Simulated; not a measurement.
A structure of Sc-slab on MoS2 (a run towards one local minimum of the spacing) (MoS2 trigonal-prismatic (1H); facing atoms over hollows or bridges; layers strained to one cell) off equilibrium:

```yaml
crystal:
  lattice:
    - [3.15398, 0.00000, 0.00000]
    - [-1.57699, 2.73143, 0.00000]
    - [0.00000, 0.00000, 31.67000]
  atoms:
    - { symbol: S, position: [0.66667, 0.33333, 0.28418] }
    - { symbol: Mo, position: [0.33333, 0.66667, 0.33344] }
    - { symbol: S, position: [0.66667, 0.33333, 0.38270] }
    - { symbol: Sc, position: [0.33333, 0.66667, 0.47427] }
    - { symbol: Sc, position: [0.66667, 0.33333, 0.55478] }
    - { symbol: Sc, position: [0.33333, 0.66667, 0.63530] }
    - { symbol: Sc, position: [0.66667, 0.33333, 0.71582] }
```

Method: PBE+D3(BJ) (plane waves to 420 eV, PAW). Spin–orbit coupling is left out; the runs are not spin-polarised. Its k-point mesh 15×15×1, Fermi–Dirac width 0.05 eV. A dipole correction is on.

Question: What forces act on the atoms (eV/Å, in the order given)?

Answer: 
| atom | Fx | Fy | Fz |
|---|---|---|---|
| S1 | 0.000 | 0.000 | -0.224 |
| Mo2 | 0.000 | 0.000 | -0.248 |
| S3 | 0.000 | 0.000 | 1.161 |
| Sc4 | 0.000 | 0.000 | -0.602 |
| Sc5 | 0.000 | 0.000 | -0.262 |
| Sc6 | 0.000 | 0.000 | 0.096 |
| Sc7 | 0.000 | 0.000 | 0.078 |
